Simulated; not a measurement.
## LiTaO3 (space group R3c, No. 161)

```cif
data_Li2O6Ta2
_chemical_formula_sum 'Li2 Ta2 O6'
_space_group_name_H-M_alt 'P 1'
_space_group_IT_number 1
_cell_length_a 5.47135
_cell_length_b 5.47135
_cell_length_c 5.47135
_cell_angle_alpha 55.981
_cell_angle_beta 55.981
_cell_angle_gamma 55.981
loop_
_space_group_symop_operation_xyz
  'x, y, z'
loop_
_atom_site_label
_atom_site_type_symbol
_atom_site_fract_x
_atom_site_fract_y
_atom_site_fract_z
_atom_site_occupancy
Li1 Li 0.70502 0.70502 0.70502 1
Li2 Li 0.20502 0.20502 0.20502 1
Ta1 Ta 0.98803 0.98803 0.98803 1
Ta2 Ta 0.48803 0.48803 0.48803 1
O1 O 0.62238 0.87180 0.26247 1
O2 O 0.87180 0.26247 0.62238 1
O3 O 0.26247 0.62238 0.87180 1
O4 O 0.76247 0.37180 0.12238 1
O5 O 0.37180 0.12238 0.76247 1
O6 O 0.12238 0.76247 0.37180 1
```

All numbers come from an electronic-structure code, r2SCAN, PAW, cutoff 500 eV, scalar-relativistic without spin-orbit coupling, earlier PAW set. Γ-centred 8×8×8 mesh, Fermi–Dirac width 0.05 eV.

```json
{
 "volume_per_atom": "10.50 Å³",
 "density": "7.46 g/cm³",
 "band_gap": "4.37 eV (uncertain: the edges found on the path are not clean extrema)",
 "total_energy": "-2372.606 eV/atom (σ→0; compares only within this code and set-up)"
}
```

With Ta present, leaving out spin-orbit coupling can change the band edges. Semilocal Kohn–Sham gaps tend to fall short of experiment. No phonon test of stability was made.
